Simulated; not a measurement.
Start of a relaxation of a one-dimensional Ir body, 11 atoms a period:

```yaml
crystal:
  lattice:
    - [14.00000, 0.00000, 0.00000]
    - [0.00000, 14.00000, 0.00000]
    - [0.00000, 0.00000, 9.20902]
  atoms:
    - { symbol: Ir, position: [0.59627, 0.50000, 0.00000] }
    - { symbol: Ir, position: [0.43367, 0.57426, 0.09091] }
    - { symbol: Ir, position: [0.48403, 0.40274, 0.18182] }
    - { symbol: Ir, position: [0.58067, 0.55312, 0.27273] }
    - { symbol: Ir, position: [0.40373, 0.52768, 0.36364] }
    - { symbol: Ir, position: [0.53883, 0.41062, 0.45455] }
    - { symbol: Ir, position: [0.53883, 0.58938, 0.54545] }
    - { symbol: Ir, position: [0.40373, 0.47232, 0.63636] }
    - { symbol: Ir, position: [0.58067, 0.44688, 0.72727] }
    - { symbol: Ir, position: [0.48403, 0.59726, 0.81818] }
    - { symbol: Ir, position: [0.43367, 0.42574, 0.90909] }
```

These are PBE (plane waves to 420 eV, PAW) values and carry that method's errors. Mesh 1×1×8. No spin polarisation, so a magnetic state wasn't tested. Isolated but for its images some 11 Å away. A hypothetical model. Values not marked SOC lack spin–orbit coupling. Fermi–Dirac width 0.05 eV. Atoms and the period are free.

### Question
What does it relax into, and how much energy is released?

### Answer
The free energy falls by 0.772 eV a period.

```yaml
crystal:
  lattice:
    - [14.00000, 0.00000, 0.00000]
    - [0.00000, 14.00000, 0.00000]
    - [0.00000, 0.00000, 8.78010]
  atoms:
    - { symbol: Ir, position: [0.59586, 0.50000, 0.00000] }
    - { symbol: Ir, position: [0.43393, 0.57395, 0.09091] }
    - { symbol: Ir, position: [0.48408, 0.40315, 0.18182] }
    - { symbol: Ir, position: [0.58032, 0.55290, 0.27273] }
    - { symbol: Ir, position: [0.40413, 0.52757, 0.36364] }
    - { symbol: Ir, position: [0.53866, 0.41100, 0.45454] }
    - { symbol: Ir, position: [0.53866, 0.58900, 0.54546] }
    - { symbol: Ir, position: [0.40413, 0.47243, 0.63636] }
    - { symbol: Ir, position: [0.58032, 0.44710, 0.72727] }
    - { symbol: Ir, position: [0.48408, 0.59685, 0.81818] }
    - { symbol: Ir, position: [0.43393, 0.42605, 0.90909] }
```
